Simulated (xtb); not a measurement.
xtb 6.7.1, GFN2-xTB: Ti(OiPr)3(SH) (CC(C)[O][Ti]([SH])([O]C(C)C)[O]C(C)C), 36 atoms. The geometry is a generated start, not checked to be a minimum at this level.

```json
{
  "method": "GFN2-xTB",
  "--acc": "1 (default)",
  "--etemp (K)": "300 (default)",
  "detailed input (--input)": "none: ANC optimiser, Lindh (1995) Hessian, microcycle=20, maxdispl=1.0, hlow=0.01 (default)",
  "basis_functions": "90",
  "valence_electrons": "86"
}
```

Charge 0 and multiplicity 1 are set for this test and not shown to be the ground state.

The structure is relaxed from this start with --opt LEVEL for the levels crude, sloppy, loose, lax, normal, tight, vtight, extreme, once each. Up to the end of the extreme run atoms move by at most 0.98 Å along an axis.

Q: Which level is enough to come within 1 meV of the tightest end point?

A: normal: 39 cycles against 59, ending 0.17 meV above.

| level | cycles | energy above the extreme run (meV) | gradient norm (eV/Å) |
|---|---|---|---|
| crude | 1 | 36 | 0.18 |
| sloppy | 1 | 36 | 0.18 |
| loose | 1 | 36 | 0.18 |
| lax | 4 | 34 | 0.12 |
| normal | 39 | 0.17 | 0.031 |
| tight | 42 | 0.035 | 0.013 |
| vtight | 48 | under 0.01 | 0.0038 |
| extreme | 59 | — | 0.0011 |
